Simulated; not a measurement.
Consider AlN in the zinc blende structure (space group F-43m, No. 216; a = 4.3777 Å). Axes: x, y, z lie along the cube axes.

Structures relaxed with PBEsol (plane waves to 420 eV, PAW, no spin-orbit coupling).

Base:

Simulated powder pattern, Cu Kα1, λ = 1.54056 Å (kinematic, ideal powder, no thermal factors, no anomalous dispersion; the 10 strongest lines at most, above 2 %, up to 2θ = 90°):

```
2θ (°)  I/Imax (%)    hkl
------  ----------  -----
35.49          100  (111)
41.21           11  (200)
59.69           50  (220)
71.40           33  (311)
75.11          3.5  (222)
89.47          7.3  (400)
```

After one change:

Simulated powder pattern, Cu Kα1, λ = 1.54056 Å (kinematic, ideal powder, no thermal factors, no anomalous dispersion; the 10 strongest lines at most, above 2 %, up to 2θ = 90°):

```json
[
 {"2θ (°)": "35.80", "I/Imax (%)": "100"},
 {"2θ (°)": "41.21", "I/Imax (%)": "7.5"},
 {"2θ (°)": "42.31", "I/Imax (%)": "3.5"},
 {"2θ (°)": "59.69", "I/Imax (%)": "17"},
 {"2θ (°)": "60.54", "I/Imax (%)": "32"},
 {"2θ (°)": "71.60", "I/Imax (%)": "23"},
 {"2θ (°)": "73.15", "I/Imax (%)": "11"},
 {"2θ (°)": "75.87", "I/Imax (%)": "3.5"},
 {"2θ (°)": "89.47", "I/Imax (%)": "5.0"}
]
```

Q: Which change produced these results?
A) uniaxial strain ε_zz = +0.50 %
B) uniaxial strain ε_zz = −2.00 %
C) uniaxial strain ε_zz = +2.00 %
D) uniaxial strain ε_zz = −2.50 %

A: D, uniaxial strain ε_zz = −2.50 %. Its volume per atom is 10.22 Å³ against 10.49 Å³, and its space group is I-4m2 (No. 119).

No phonon test of stability was made. This is not the structure that AlN has at room temperature and ambient pressure.

The program is a quantum-chemistry and plane-wave code.
